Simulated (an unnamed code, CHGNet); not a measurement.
# L1₀ (CuAu-type) CoPt: volume per atom by level of theory

No measured value is used here.

Question: Put these levels in order of the volume per atom that they give for L1₀ (CuAu-type) CoPt, smallest first: CHGNet 0.3.0 (CHGNet), LDA (unnamed code), PBE (unnamed code).

Answer: LDA (12.59 Å³/atom), CHGNet 0.3.0 (13.39 Å³/atom), PBE (13.52 Å³/atom)

Spin-polarised runs: PBE (parallel moments), LDA (parallel moments). Density-functional levels without +SOC have no spin–orbit coupling. The unnamed code's density-functional and Hartree–Fock values are scalar-relativistic unless marked +SOC, with PAW data made under PBE.

Machine-learned potentials (CHGNet 0.3.0) are trained on DFT data, which may include these solids.
